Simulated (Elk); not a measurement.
Short convergence ladders for YbZn (P4mm, 2 atoms in the cell)

```
CELL_PARAMETERS angstrom
      3.59371     0.00000     0.00000
      0.00000     3.59371     0.00000
      0.00000     0.00000     3.59371
ATOMIC_POSITIONS crystal
  Yb 0.00000 0.00000 0.01391
  Zn 0.50000 0.50000 0.50000
```

Base method: PBEsol, all-electron FP-LAPW, Elk's shipped species files, APW+lo basis with extra local orbitals (Elk 10.2.4).

Base settings: xctype = 22; rgkmax = 8; stype = 3; swidth = 0.00367493 Ha; ngridk = 4 4 4; gmaxvr = 16 1/bohr; nxlo = 2; lorbcnd = true; lmaxi = 3.

Core times come from one kind of shared machine, to one figure; runs under 30 s give none.

**The k-point mesh**

The second cell is the first with its lattice scaled by 0.98.

Only quantities that move along the ladder and can be compared are tabulated.

| ngridk | free energy less the last step's (meV/atom) | energy of the compressed cell less the first (meV/atom) | core time / last (rough) |
|---|---|---|---|
| 2 2 2 | -36.79 | -25.96 | – |
| 4 4 4 | 79.44 | -15.29 | 0.2 |
| 5 5 5 | -11.46 | -14.02 | 0.2 |
| 7 7 7 | 3.99 | -14.34 | 0.4 |
| 8 8 8 | 4.96 | -14.73 | 0.5 |
| 10 10 10 | 0.00 | -15.06 | 1 |

Coarsest ngridk that holds the energy of the compressed cell less the first within 2 meV/atom of the last step, with all finer ones: 4 4 4, at about 0.2 of the last step's time; the step before is off by 11 meV/atom.

Coarsest ngridk that holds the free energy within 2 meV/atom: not settled: the last two steps still differ by 5.0 meV/atom, over half the tolerance, so the ladder does not show it.

**The k-point mesh at a smearing width of 0.02 eV**

In this ladder: swidth = 0.000734986 Ha.

Only quantities that move along the ladder and can be compared are tabulated.

```tsv
ngridk	free energy less the last step's (meV/atom)	core time / last (rough)
3 3 3	130.37	–
5 5 5	-15.64	0.1
7 7 7	2.40	0.3
8 8 8	1.55	0.4
12 12 12	0.00	1
```

Coarsest ngridk that holds the free energy within 5 meV/atom of the last step, with all finer ones: 7 7 7, at about 0.3 of the last step's time; the step before is off by 16 meV/atom.

**The number of bands**

The mesh stays at the base's, so the ladder's end is converged at best in this setting alone.

Only quantities that move along the ladder and can be compared are tabulated.

| nempty | free energy less the last step's (meV/atom) |
|---|---|
| 0.5 per atom | -2.03 |
| 1.5 per atom | 0.00 |
| 4.5 per atom | 0.00 |
| 15.5 per atom | 0.00 |

Coarsest nempty that holds the free energy within 1 meV/atom of the last step, with all finer ones: 1.5 per atom; the step before is off by 2.0 meV/atom.

On the base run: the starting cell comes from a database of computed structures (which also holds hypothetical and non-ambient phases and stackings), without a prior relaxation at this level. Its lattice was rescaled by up to half a per cent. One atom was moved a little off its site on purpose. Spin polarisation is off. Values depend on the basis (sphere radii, cutoffs, local orbitals), which need not be converged. Without a gap this mesh is coarse (it stands for a supercell whose shortest vector is 14 Å).
